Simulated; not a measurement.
Ga2O3, response to strain

Take Ga$_{2}$O$_{3}$ (space group C2/m, No. 12) as the base.

```xyz
10
Lattice="6.2276 -1.5417 0.0000 6.2276 1.5417 0.0000 -1.3923 0.0000 5.7103" Properties=species:S:1:pos:R:3 pbc="T T T"
Ga     0.0133     0.0000     4.5380
Ga    11.0496     0.0000     1.1723
Ga     7.7644     0.0000     1.7940
Ga     3.2986     0.0000     3.9164
O      1.8842     0.0000     0.6235
O      9.1787     0.0000     5.0868
O      1.3778     0.0000     3.2227
O      9.6851     0.0000     2.4876
O      5.8207     0.0000     1.4659
O      5.2422     0.0000     4.2444
```

Cartesian axes are those of the cell as printed.

Strains are applied to the cell and any free atomic positions relax.

Calculations: PBE, spin-orbit coupling left out.

Notes on the quantities. energy relative to the base: free energy F; pressure: mean of the normal stresses, compression positive.

| variant | band gap | shortest interatomic distance | energy relative to the base | pressure | largest internal atomic displacement |
|---|---|---|---|---|---|
| base | 2.01 eV | 3.512 bohr | 0 meV/atom | 0.00 GPa | – |
| isotropic strain +4.69 % | 1.03 eV | 3.608 bohr | +92 meV/atom | -16.22 GPa | 0.161 Å |
| uniaxial strain ε_xx = +1.29 % | 1.91 eV | 3.521 bohr | +1.2 meV/atom | -1.81 GPa | 0.021 Å |
| tensor shear ε_xy = −0.87 % | 2.00 eV | 3.512 bohr | +0.9 meV/atom | 0.01 GPa | 0.014 Å |
| tensor shear ε_xy = −0.99 % | 2.00 eV | 3.512 bohr | +1.2 meV/atom | 0.01 GPa | 0.016 Å |
| tensor shear ε_yz = +0.80 % | 2.01 eV | 3.512 bohr | +0.4 meV/atom | 0.04 GPa | – |

No phonon test of stability was made.
